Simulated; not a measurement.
CdTe, response to strain

Take CdTe in the zinc blende structure (space group F-43m, No. 216; a = 6.409 Å) as the base. Axes: x, y, z lie along the cube axes.

Strains are applied to the cell and any free atomic positions relax.

All numbers come from LDA (PAW, scalar-relativistic without spin-orbit coupling).

Candidates:
(a) tensor shear ε_xy = +1.14 %
(b) tensor shear ε_xy = +0.57 %
(c) tensor shear ε_xy = +1.43 %

Notes on the quantities. energy relative to the base: free energy F.

### Question
Order them by energy relative to the base, lowest first.

### Answer
(b) tensor shear ε_xy = +0.57 % (+0.3 meV/atom), (a) tensor shear ε_xy = +1.14 % (+1.1 meV/atom), (c) tensor shear ε_xy = +1.43 % (+1.8 meV/atom)

Stability against distortions was not tested.
